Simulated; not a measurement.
Rock-salt VN (cubic form, which distorts at low temperature), treated with r²SCAN (plane waves, PAW).

Numerical settings: plane-wave cutoff 600 eV, 26×26×26 k mesh, Fermi–Dirac smearing 0.048 eV (set by the program), no spin polarisation, scalar-relativistic PAW data made under PBE.

Cell (relaxed at this level):

VN is taken in the cubic space group Fm-3m (No. 225), the rock salt structure, Pearson symbol cF8. Cell: a = b = c = 4.100 Å, α = β = γ = 90.00°. V on 4a has 6 N at 2.050 Å (octahedral). N on 4b sees 6 V at 2.050 Å (octahedral). (Neighbours: up to the widest gap in distance over summed covalent radii, below 1.35, at either atom; cation-cation and far metal-metal contacts left out.)
(The calculation used a cell of 2 atoms; values per cell refer to that cell.)

Give the computed elastic constant C11, Voigt–Reuss–Hill bulk modulus, elastic constant C44 and elastic constant C12.


elastic constant C11: 663 GPa
Voigt–Reuss–Hill bulk modulus: 336 GPa
elastic constant C44: 148 GPa
elastic constant C12: 172 GPa

Measured, for comparison: elastic constant C11 533 GPa, elastic constant C44 133 GPa, elastic constant C12 135 GPa (temperature not stated, not corrected to a static lattice, single-crystal film on MgO(001), surface acoustic waves; as tabulated in Holec et al. (2012), arXiv:1111.2737). Computed (rounded) less measured: elastic constant C11 +24 %, elastic constant C44 +11 %, elastic constant C12 +27 %.

Note: symmetry holds this phase in the static calculation, where it need not be a minimum.

Elastic constants are with the ions relaxed.

The computed numbers hold no vibrational or temperature effects.

It cost around 8 core-minutes (rough) of CPU time.
